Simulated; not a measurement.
```yaml
crystal:
  lattice:
    - [4.06279, 0.00002, 0.00473]
    - [-0.00004, 5.74605, -0.01863]
    - [-1.99872, 2.78479, 27.70288]
  atoms:
    - { symbol: As, position: [0.69655, 0.16308, 0.03300] }
    - { symbol: As, position: [0.23110, 0.63860, 0.11652] }
    - { symbol: As, position: [0.76976, 0.12351, 0.19464] }
    - { symbol: As, position: [0.30514, 0.59191, 0.26818] }
    - { symbol: As, position: [0.84098, 0.05853, 0.34212] }
    - { symbol: As, position: [0.37581, 0.52482, 0.41453] }
    - { symbol: As, position: [0.91258, 0.99047, 0.49023] }
    - { symbol: As, position: [0.44760, 0.42748, 0.56355] }
    - { symbol: Ga, position: [0.73241, 0.89726, 0.12022] }
    - { symbol: Ga, position: [0.22009, 0.23904, 0.08328] }
    - { symbol: Ga, position: [0.80516, 0.84144, 0.26817] }
    - { symbol: Ga, position: [0.26957, 0.37613, 0.19413] }
    - { symbol: Ga, position: [0.87609, 0.77447, 0.41512] }
    - { symbol: Ga, position: [0.34029, 0.30827, 0.34068] }
    - { symbol: Ga, position: [0.94430, 0.67211, 0.55640] }
    - { symbol: Ga, position: [0.41080, 0.23888, 0.48645] }
    - { symbol: Ba, position: [0.98971, 0.17171, 0.64943] }
    - { symbol: Ti, position: [0.48977, 0.67075, 0.64885] }
    - { symbol: O, position: [0.98186, 0.70120, 0.63291] }
    - { symbol: Ba, position: [0.03972, 0.62793, 0.75191] }
    - { symbol: Ti, position: [0.53828, 0.12921, 0.74946] }
    - { symbol: O, position: [0.03695, 0.13099, 0.74624] }
    - { symbol: O, position: [0.51085, 0.40732, 0.69259] }
    - { symbol: O, position: [0.50996, 0.90339, 0.69120] }
    - { symbol: Ba, position: [0.08235, 0.08041, 0.84832] }
    - { symbol: Ti, position: [0.58666, 0.58170, 0.84950] }
    - { symbol: O, position: [0.09052, 0.58015, 0.85129] }
    - { symbol: O, position: [0.56306, 0.85551, 0.79916] }
    - { symbol: O, position: [0.56311, 0.35618, 0.79894] }
    - { symbol: Ba, position: [0.13516, 0.53033, 0.95419] }
    - { symbol: Ti, position: [0.60958, 0.04068, 0.94581] }
    - { symbol: O, position: [0.15077, 0.02510, 0.95047] }
    - { symbol: O, position: [0.61673, 0.30688, 0.90380] }
    - { symbol: O, position: [0.62307, 0.78792, 0.90697] }
```

The first 16 atoms are the substrate (GaAs-zb), the rest the film (BaTiO3-t).

The numbers are results of PBE (plane waves to 420 eV, PAW), not measurements. No spin–orbit coupling; PBE gaps are too small against experiment. Its k-point mesh 6×4×1, Fermi–Dirac width 0.05 eV.

Problem. Describe the bonding at the interfaces and say whether the stack has a gap, as a band alignment would need.

Solution. A periodic stack without vacuum, tetragonal BaTiO3 (1 1 0) on zinc-blende GaAs (1 1 0) (film strained to the substrate, started from cuts of the bulks and a machine-learned relaxation; metallic at this level, with no gap by band count, so no band alignment is given; the film, Ba4Ti4O10, is short of oxygen against BaTiO3): substrate slab As8Ga8, film Ba4Ti4O10, surface cells [[0, -1], [1, 0]] and [[1, 0], [0, 1]], film strained by -3.3 and +1.9 %, outermost planes AsGa/AsGa and BaOTi/BaOTi as cut, which need not be the usual terminations and can put a slab off its formula.
```
Item                                                                                                        Value
--------------------------------------------------------------------------------  -------------------------------
interface area                                                                                            23.3 Å²
period                                                                                                    27.71 Å
heights between the nearest atoms of the two slabs at the two interfaces                          1.92 and 2.18 Å
As–Ba contacts across the interfaces within 1.22 times the sum of covalent radii                   4, mean 3.45 Å
Ba–Ga contacts across the interfaces within 1.22 times the sum of covalent radii                   3, mean 3.85 Å
As–Ti contacts across the interfaces within 1.22 times the sum of covalent radii                   2, mean 2.73 Å
Ga–Ti contacts across the interfaces within 1.22 times the sum of covalent radii                   2, mean 3.28 Å
Ga–O contacts across the interfaces within 1.22 times the sum of covalent radii       present, the shortest of all
spin-polarised check at this geometry                                             keeps a moment, energy -0.02 eV
slope of the mean potential energy in the substrate                                                -8.4 MV/cm × e
```
